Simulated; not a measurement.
## Ladder of methods for the enthalpy of formation of CsCl-type CsBr

Reference value: -2.101 ± 0.004 eV/atom (measured, 298 K, copied from a table, unchecked, not corrected to a static lattice; as tabulated in Wang et al. (2021), doi:10.1038/s41598-021-94550-5).

### Question
Which of these levels comes closest to the reference?
(A) HSE06
(B) LDA
(C) r²SCAN
(D) PBE

### Answer
C, r²SCAN

```
level (code)     value (eV/atom)  difference (eV/atom)
---------------  ---------------  --------------------
LDA              -1.837                +0.264
PBE              -1.769                +0.332
r²SCAN           -2.027                +0.074
HSE06            -1.903                +0.198
```

Of the ranked levels r²SCAN (+0.074 eV/atom) comes nearest. Among them PBE (+0.332 eV/atom) misses by most. Within 0.3 eV/atom: LDA, r²SCAN, HSE06. All 4 levels lie above the reference.

The measured value isn't corrected to a static lattice, so vibrations enter the comparison.  Density-functional levels without +SOC have no spin–orbit coupling, which shifts binding energies of heavy elements. LDA, PBE, r²SCAN, HSE06: an element's reference phase differs from the standard state of thermochemical tables. HSE06: exact exchange on metals is sensitive to the k mesh and can open a false gap. Each level is taken at its own relaxed cell. The program's density-functional and Hartree–Fock values are scalar-relativistic unless marked +SOC, with PAW data made under PBE.

Differences are worked out from the printed values.
